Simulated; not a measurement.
Consider a (001) superlattice of 6 double layers of CdSe and 6 of CdTe (both in the zinc blende type), in-plane lattice that of CdTe strained by +3 %; the cell holds Cd12Se6Te6 (CdSe held in this type, which need not be the stable form).

Level of theory: PBE (plane waves to 420 eV, PAW). No spin–orbit coupling; with elements this heavy it can move edges by tenths of an eV. Its k-point mesh 5×5×1, Fermi–Dirac width 0.01 eV.

Question: Predict its period and gap.

Answer: 
* **period**: 34.81 Å
* **in-plane lattice vector**: 4.820 Å
* **strain of bulk CdSe held on this lattice, in plane and along the normal**: +10.02 %, then -15.28 %
* **strain of bulk CdTe held on this lattice, in plane and along the normal**: +3.01 %, then -3.95 %
* **PBE gap of the superlattice over the mesh and listed points off it**: 0.19 eV
